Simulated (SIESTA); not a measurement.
A self-consistent single point of AlNi3 (Pm-3m, 4 atoms in the cell) with SIESTA.

Level of theory: GGA PBE, numerical atomic orbitals TZP, PseudoDojo PBE standard norm-conserving potentials (rewritten from UPF to PSML) (SIESTA 5.4.2).

The change in words: lattice scaled by 0.98. Reference geometry:
```
CELL_PARAMETERS angstrom
      3.52587     0.00000     0.00000
      0.00000     3.52587     0.00000
      0.00000     0.00000     3.52587
ATOMIC_POSITIONS crystal
  Al 0.00000 0.00000 0.00000
  Ni 0.00000 0.50000 0.50000
  Ni 0.50000 0.00000 0.50000
  Ni 0.50000 0.50000 0.00000
```
Moments meant for the start (each program seeds them in its own way; μB, in the order of the atoms Al Ni Ni Ni): 0.0 2.0 2.0 2.0.

Reference input (self-consistent single point, DFT, GGA PBE, numerical atomic orbitals TZP, PseudoDojo PBE standard norm-conserving potentials (rewritten from UPF to PSML)): XC.functional = GGA; XC.authors = PBE; potentials = PseudoDojo PBE standard; PAO.BasisSize = TZP; PAO.EnergyShift = 0.01 Ry; MeshCutoff = 400 Ry; kgrid.MonkhorstPack = 8 8 8; OccupationFunction = FD; ElectronicTemperature = 1160.45 K; Spin = polarized; DM.InitSpin = [1 +0.00, 2 +2.00, 3 +2.00, 4 +2.00]; MaxSCFIterations = 150. This run's input differs from it in these lines:

```diff
@@ -12,5 +12,5 @@
 %block LatticeVectors
-     3.525868000    0.000000000    0.000000000
-     0.000000000    3.525868000    0.000000000
-     0.000000000    0.000000000    3.525868000
+     3.455351000    0.000000000    0.000000000
+     0.000000000    3.455351000    0.000000000
+     0.000000000    0.000000000    3.455351000
 %endblock LatticeVectors
@@ -19,5 +19,5 @@
      0.000000000    0.000000000    0.000000000  1
-     0.000000000    3.331462436    3.331462436  2
-     3.331462436    0.000000000    3.331462436  2
-     3.331462436    3.331462436    0.000000000  2
+     0.000000000    3.264833527    3.264833527  2
+     3.264833527    0.000000000    3.264833527  2
+     3.264833527    3.264833527    0.000000000  2
 %endblock AtomicCoordinatesAndAtomicSpecies
```

Output (repeated stretches shortened):

```
        iscf     Eharris(eV)        E_KS(eV)     FreeEng(eV)     dDmax    Ef(eV) dHmax(eV)
   scf:    1   -13659.109867   -13731.485994   -13731.622667  1.408171 -1.430752 20.594400
     spin moment: {S} , |S| = {        0.0        0.0    2.78700 }     2.78700
   scf:    2   -13764.028028   -13749.747024   -13749.880966  0.258162 -2.692137 11.934203
     spin moment: {S} , |S| = {        0.0        0.0    2.24542 }     2.24542
   scf:    3   -13759.950915   -13758.339653   -13758.445097  0.274582 -4.303270  1.079858
     spin moment: {S} , |S| = {        0.0        0.0    1.52573 }     1.52573
   [... lines left out ...]
     spin moment: {S} , |S| = {        0.0        0.0    0.12787 }     0.12787
   scf:   34   -13758.668551   -13758.668557   -13758.804775  0.000016 -4.654113  0.000454
     spin moment: {S} , |S| = {        0.0        0.0    0.12743 }     0.12743
   scf:   35   -13758.668548   -13758.668553   -13758.804775  0.000012 -4.654114  0.000430
     spin moment: {S} , |S| = {        0.0        0.0    0.12713 }     0.12713
   scf:   36   -13758.668547   -13758.668550   -13758.804775  0.000008 -4.654114  0.000411
     spin moment: {S} , |S| = {        0.0        0.0    0.12694 }     0.12694
SCF Convergence by DM+H criterion
max |DM_out - DM_in|         :     0.0000078645
max |H_out - H_in|      (eV) :     0.0004112924
SCF cycle converged after 36 iterations

Using DM_out to compute the final energy and forces

siesta: E_KS(eV) =           -13758.6685

siesta: E_KS - E_eggbox =    -13758.6685

siesta: Atomic forces (eV/Ang):
     1   -0.000000   -0.000000   -0.000000
     2   -0.000000    0.000000    0.000000
     3    0.000000   -0.000000    0.000000
     4    0.000000    0.000000   -0.000000
   Tot    0.000000    0.000000    0.000000
   Max    0.000000
   Res    0.000000    sqrt( Sum f_i^2 / 3N )
   Max    0.000000    constrained

Stress tensor Voigt[x,y,z,yz,xz,xy] (kbar):     -201.35     -201.35     -201.35       -0.00       -0.00       -0.00
(Free)E + p*V (eV/cell)   -13753.6200
   [... lines left out ...]
siesta: FreeEng =    -13758.804775
siesta: Cell volume =         41.254992 Ang**3
siesta:         201.35441785        201.35438508  kBar
   [... lines left out ...]

             -0.091  -0.069  -0.091  -0.083   0.082   0.080   0.066   0.080

              0.038

mulliken: Qtot =       28.437

Mulliken Atomic Populations:
Atom #   charge [q] valence [e]      Sz [e]  Species
     1    -1.448331    4.448331   -0.012438  Al
     2     0.482777   17.517223    0.046459  Ni
     3     0.482777   17.517223    0.046459  Ni
     4     0.482778   17.517222    0.046459  Ni
 Total     0.000000                0.126938
```

The run converged in 36 iterations. Against the reference run the free energy rises by 49.5 meV/atom, the pressure goes from 4.57 to 20.14 GPa and the size of the net moment goes from 0.09 to 0.03 μB/atom.

The starting cell comes from a database of computed structures (which also holds hypothetical and non-ambient phases and stackings), without a prior relaxation at this level. Its lattice was rescaled by a random factor within 2.5 % of one. For this run, on top of that: lattice scaled by 0.98. The starting moments shrank strongly: the run ended weakly magnetic, with 0.13 μB per cell and about 0.05 μB on each Ni, which need not be the lowest state. Values carry the incompleteness of an atom-centred basis. With a pressure of about 20 GPa the cell is away from its equilibrium volume at this level.

Cost on one core of a shared machine: roughly 10 min.
